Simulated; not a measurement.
Cr2As: magnetic orders

Base system: Cr2As (space group P4/nmm, No. 129; a = 3.499 Å, c = 6.221 Å; ferrimagnetic).

Each order is relaxed in cell and atoms; arrows give the starting signs on the magnetic atoms.

Computed with PBEsol (plane waves to 420 eV, PAW, spin-orbit coupling left out).

Candidates:
(a) ↑↑↓↓ start, q = (0, 0, 0), 6 atoms
(b) non-magnetic
(c) ↑↓↑↓↓↑↓↑ start, q = (0, 1/2, 0), 12 atoms

For the base:

The shortest interatomic distance is 4.540 bohr.

Q: Order them by shortest interatomic distance, lowest first.

A: (c) ↑↓↑↓↓↑↓↑ start, q = (0, 1/2, 0), 12 atoms (4.496 bohr), (b) non-magnetic (4.520 bohr), (a) ↑↑↓↓ start, q = (0, 0, 0), 6 atoms (4.540 bohr)

Run (c) lost its moments altogether and relaxed to an orthorhombic structure (Pmmn, a = 3.130 Å, b = 3.785 Å, c = 6.260 Å), so its distance is that of a distorted non-magnetic phase. Run (b), kept tetragonal by symmetry, lies higher in energy than (c). Run (a) ended in the same ferrimagnetic state as the base.

The magnetic state is the one reached from the starting moments; the real material's order can differ, and small cells can't hold many antiferromagnetic ones. Stability against distortions was not tested. Starting moments died away, wholly or in part, for ↑↑↓↓ start, q = (0, 0, 0), 6 atoms, the base and ↑↓↑↓↓↑↓↑ start, q = (0, 1/2, 0), 12 atoms; another magnetic solution may exist. Spin-polarised in the final run: ↑↑↓↓ start, q = (0, 0, 0), 6 atoms and base; the other runs are not.

The program is a code for electronic structure.
